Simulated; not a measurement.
PbS under a change: pressure 0.9 GPa

Start from PbS in the rock salt structure (space group Fm-3m, No. 225; a = 5.845 Å).

It is then changed as follows: a hydrostatic pressure of 0.9 GPa.

Method: LDA, no spin-orbit coupling. Settings: 10×10×10 k-points, 0.05 eV Fermi–Dirac smearing.

The volume per atom decreases by 0.33 Å³ to 24.63 Å³ and the density rises by 0.11 g/cm³, from 7.96 g/cm³ to 8.07 g/cm³. The lattice parameter a shrinks by 0.026 Å, from 5.845 Å to 5.819 Å and the shortest interatomic distance drops by 0.0130 Å, from 2.923 Å to 2.909 Å. The enthalpy H = E + PV relative to the base's energy is +0.14 eV/atom and the band gap changes from 0.06 eV to about 0.01 eV, so it nearly closes.

Final structure:

```xyz
2
Lattice="0.0000 2.9095 2.9095 2.9095 0.0000 2.9095 2.9095 2.9095 0.0000" Properties=species:S:1:pos:R:3 pbc="T T T"
Pb     0.0000     0.0000     0.0000
S      2.9095     2.9095     2.9095
```

Cost of the whole job for the changed cell (relaxation, final SCF and bands): about 11 core-seconds (a rough figure).

With Pb present, leaving out spin-orbit coupling can change the band edges. Load acts through the strain it causes; cell and atoms are relaxed under it. Whether these cells are dynamically stable was not tested. The final runs are not spin-polarised. The small gap of PbS can change with the level of theory.
